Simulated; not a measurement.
The parent structure is InP in the zinc blende structure (space group F-43m, No. 216).

```yaml
crystal:
  lattice:
    - [0.00000, 2.97990, 2.97990]
    - [2.97990, 0.00000, 2.97990]
    - [2.97990, 2.97990, 0.00000]
  atoms:
    - { symbol: P, position: [0.75000, 0.75000, 0.75000] }
    - { symbol: In, position: [0.00000, 0.00000, 0.00000] }
```

Cartesian axes are those of the cell as printed.

Computed with PBE, PAW, 420 eV (without spin-orbit coupling), earlier PAW set.

Now apply this change: a pure shear with ε_yz = ε_zy = -0.0050; the atoms relax in the strained cell.

Q: Predict the stress tensor and what it implies for the stiffness.

A: Stress of the strained cell less that of the base (GPa, compression positive):
```
   0.00    0.00    0.00
   0.00    0.00    0.41
   0.00    0.41    0.00
```

Then −Δσ/γ with γ = 2ε = -0.0100 gives relaxed-ion elastic constants: C44 ≈ 41 GPa.

Stability against distortions was not tested.
